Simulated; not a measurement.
Start from B in a hypothetical four-atom cell (space group Cmce, No. 64), not boron's stable form, which is built of B₁₂ icosahedra.

```xyz
4
Lattice="1.4690 -2.6622 0.0000 1.4690 2.6622 0.0000 0.0000 0.0000 3.2639" Properties=species:S:1:pos:R:3 pbc="T T T"
B      1.4690     0.8303     1.9262
B      1.4690    -0.8303     1.3377
B      1.4690    -1.8319     2.9696
B      1.4690     1.8319     0.2943
```

Cartesian axes are those of the cell as printed.

Computed with plane-wave PAW DFT at the PBE level (unnamed code 420 eV), no spin-orbit coupling.

One change was made to it. Results:

| quantity | base | after |
|---|---|---|
| energy relative to the base (free energy F) | 0 meV/atom | +193 meV/atom |
| pressure | 0.0 GPa | 66.4 GPa |
| largest internal atomic displacement | – | 0.008 Å |

Task: What was done to the base?
A. isotropic strain −5.92 %
B. isotropic strain +3.60 %
C. biaxial strain +1.82 %, plane normal [001]
D. isotropic strain −2.16 %

Result: A, isotropic strain −5.92 %. For comparison, the energy relative to the base in the other runs: isotropic strain −2.16 % gives +23 meV/atom; isotropic strain +3.60 % gives +56 meV/atom.

For a metal this mesh is rough: anisotropic stresses are uncertain by several tenths of a GPa, and small strain energies follow. Each relaxation kept the symmetry of its starting cell; stability was not tested. The cell may lie outside the range where this phase exists.
